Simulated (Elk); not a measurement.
**Short convergence ladders for Tc (P-3m1, 2 atoms in the cell)**

```
Tc
1.0
    1.36315    -2.36104     0.00000
    1.36315     2.36104     0.00000
    0.00000     0.00000     4.36805
Tc
2
Direct
  0.33333   0.66667   0.26145
  0.66667   0.33333   0.75000
```

Base method: PBEsol, all-electron FP-LAPW, Elk's shipped species files, APW+lo basis with extra local orbitals run with Elk 10.2.4.

Base settings: xctype = 22; rgkmax = 8; stype = 3; swidth = 0.00367493 Ha; ngridk = 7 7 4; gmaxvr = 14 1/bohr; nxlo = 2; lorbcnd = true; lmaxi = 3.

Core times come from one kind of shared machine, to one figure; runs under 30 s give none.

**The k-point mesh at a smearing width of 0.02 eV**

In this ladder: swidth = 0.000734986 Ha.

Only quantities that move along the ladder and can be compared are tabulated.

```tsv
ngridk	free energy less the last step's (meV/atom)	core time / last (rough)
5 5 3	-60.92	–
6 6 3	1.54	–
7 7 4	-2.42	–
9 9 5	4.93	–
10 10 6	1.54	–
15 15 8	1.95	0.2
22 22 12	0.32	0.5
27 27 15	0.00	1
```

Coarsest ngridk that holds the free energy within 1 meV/atom of the last step, with all finer ones: 22 22 12; the step before is off by 1.9 meV/atom.

**The width of Gaussian smearing**

In this ladder: stype = 0; ngridk = 12 12 7.

Narrow widths need finer meshes than wide ones, so the last steps can hold mesh noise.

Only quantities that move along the ladder and can be compared are tabulated; pressure and forces are left out, as mesh noise rules them at narrow widths.

```csv
swidth,total energy (no entropy term) less the last step's (meV/atom)
0.0367493 Ha,258.65
0.0183747 Ha,64.16
0.0110248 Ha,22.82
0.00734986 Ha,9.85
0.00367493 Ha,1.69
0.00183747 Ha,0.00
```

Widest swidth that holds the total energy (no entropy term) within 5 meV/atom of the last step, with all finer ones: 0.00367493 Ha; the step before is off by 9.9 meV/atom.

On the base run: the starting cell has typed, rounded lattice constants, without a prior relaxation at this level. Its lattice was rescaled by up to half a per cent. One atom was moved a little off its site on purpose. Spin polarisation is off. Values depend on the basis (sphere radii, cutoffs, local orbitals), which need not be converged. Without a gap this mesh is coarse (it stands for a supercell whose shortest vector is 17 Å).

Left out of this page: 2 runs of the series outside the window shown, repeating another row's setting, or not comparable.
